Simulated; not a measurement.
AlN (zinc blende; a metastable form), cell Al32N32, with the crystal as the starting point [in the run: it stayed crystalline; mean temperature 1209 K (target 1200 K)]; MD at a mean temperature of 1209 K and a mean pressure of -0.1 GPa, 1.1 ps sampled (in preparation the cell's shape was held), k-points: Γ only, no spin polarisation or spin-orbit coupling.

Prepared at the same level. On the run's last frame a denser k-mesh moved the forces by 0.023 eV/Å rms, the static pressure by 0.17 GPa and the free energy by -12 meV/atom, which is about how far such values are converged. Warnings of the run: stress scf threshold loose, symmetry auto disabled.

Question: Estimate the coordination of N (bonds up to Al-N 2.78 Å); first peak of g(Al-Al); first peak of g(Al-N) that r2SCAN returns for this input.

Answer: 
The coordination of N (bonds up to Al-N 2.78 Å) comes out as 4.00 (4-fold 100 %) and the first peak of g(Al-Al) is 3.11 Å, height 7.2. The first peak of g(Al-N) is 1.89 Å, height 8.3.
